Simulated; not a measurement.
Step 1 of the relaxation of Ni on the Al site in NiAl (Pm-3m), charge 0: positions (Å) and forces (eV/Å). All values below come from PBE, PAW (plane waves to 420 eV). 4×4×4 shifted k-points, no spin polarisation. The relaxation began from host sites. No random moves were made, so the site's symmetry is held.

```
54
Lattice="8.6790 0.0000 0.0000 0.0000 8.6790 0.0000 0.0000 0.0000 8.6790" Properties=species:S:1:pos:R:3:forces:R:3 pbc="T T T"
Ni     1.4465     1.4465     1.4465    0.0000    0.0000    0.0000
Ni     0.0000     0.0000     0.0000   -0.0183   -0.0183   -0.0183
Al     1.4465     1.4465     4.3395    0.0000    0.0000   -0.3702
Ni     0.0000     0.0000     2.8930   -0.0183   -0.0183    0.0183
Al     1.4465     1.4465     7.2325    0.0000    0.0000    0.3702
Ni     0.0000     0.0000     5.7860    0.0025    0.0025    0.0000
Al     1.4465     4.3395     1.4465    0.0000   -0.3702    0.0000
Ni     0.0000     2.8930     0.0000   -0.0183    0.0183   -0.0183
Al     1.4465     4.3395     4.3395    0.0000   -0.0124   -0.0124
Ni     0.0000     2.8930     2.8930   -0.0183    0.0183    0.0183
Al     1.4465     4.3395     7.2325    0.0000   -0.0124    0.0124
Ni     0.0000     2.8930     5.7860    0.0025   -0.0025    0.0000
Al     1.4465     7.2325     1.4465    0.0000    0.3702    0.0000
Ni     0.0000     5.7860     0.0000    0.0025    0.0000    0.0025
Al     1.4465     7.2325     4.3395    0.0000    0.0124   -0.0124
Ni     0.0000     5.7860     2.8930    0.0025    0.0000   -0.0025
Al     1.4465     7.2325     7.2325    0.0000    0.0124    0.0124
Ni     0.0000     5.7860     5.7860   -0.0288    0.0000    0.0000
Al     4.3395     1.4465     1.4465   -0.3702    0.0000    0.0000
Ni     2.8930     0.0000     0.0000    0.0183   -0.0183   -0.0183
Al     4.3395     1.4465     4.3395   -0.0124    0.0000   -0.0124
Ni     2.8930     0.0000     2.8930    0.0183   -0.0183    0.0183
Al     4.3395     1.4465     7.2325   -0.0124    0.0000    0.0124
Ni     2.8930     0.0000     5.7860   -0.0025    0.0025    0.0000
Al     4.3395     4.3395     1.4465   -0.0124   -0.0124    0.0000
Ni     2.8930     2.8930     0.0000    0.0183    0.0183   -0.0183
Al     4.3395     4.3395     4.3395   -0.0628   -0.0628   -0.0628
Ni     2.8930     2.8930     2.8930    0.0183    0.0183    0.0183
Al     4.3395     4.3395     7.2325   -0.0628   -0.0628    0.0628
Ni     2.8930     2.8930     5.7860   -0.0025   -0.0025    0.0000
Al     4.3395     7.2325     1.4465   -0.0124    0.0124    0.0000
Ni     2.8930     5.7860     0.0000   -0.0025    0.0000    0.0025
Al     4.3395     7.2325     4.3395   -0.0628    0.0628   -0.0628
Ni     2.8930     5.7860     2.8930   -0.0025    0.0000   -0.0025
Al     4.3395     7.2325     7.2325   -0.0628    0.0628    0.0628
Ni     2.8930     5.7860     5.7860    0.0288    0.0000    0.0000
Al     7.2325     1.4465     1.4465    0.3702    0.0000    0.0000
Ni     5.7860     0.0000     0.0000    0.0000    0.0025    0.0025
Al     7.2325     1.4465     4.3395    0.0124    0.0000   -0.0124
Ni     5.7860     0.0000     2.8930    0.0000    0.0025   -0.0025
Al     7.2325     1.4465     7.2325    0.0124    0.0000    0.0124
Ni     5.7860     0.0000     5.7860    0.0000   -0.0288    0.0000
Al     7.2325     4.3395     1.4465    0.0124   -0.0124    0.0000
Ni     5.7860     2.8930     0.0000    0.0000   -0.0025    0.0025
Al     7.2325     4.3395     4.3395    0.0628   -0.0628   -0.0628
Ni     5.7860     2.8930     2.8930    0.0000   -0.0025   -0.0025
Al     7.2325     4.3395     7.2325    0.0628   -0.0628    0.0628
Ni     5.7860     2.8930     5.7860    0.0000    0.0288    0.0000
Al     7.2325     7.2325     1.4465    0.0124    0.0124    0.0000
Ni     5.7860     5.7860     0.0000    0.0000    0.0000   -0.0288
Al     7.2325     7.2325     4.3395    0.0628    0.0628   -0.0628
Ni     5.7860     5.7860     2.8930    0.0000    0.0000    0.0288
Al     7.2325     7.2325     7.2325    0.0628    0.0628    0.0628
Ni     5.7860     5.7860     5.7860    0.0000    0.0000    0.0000
```

The cell's energy here lies 0.075 eV above the relaxed end, reached after 4 steps.
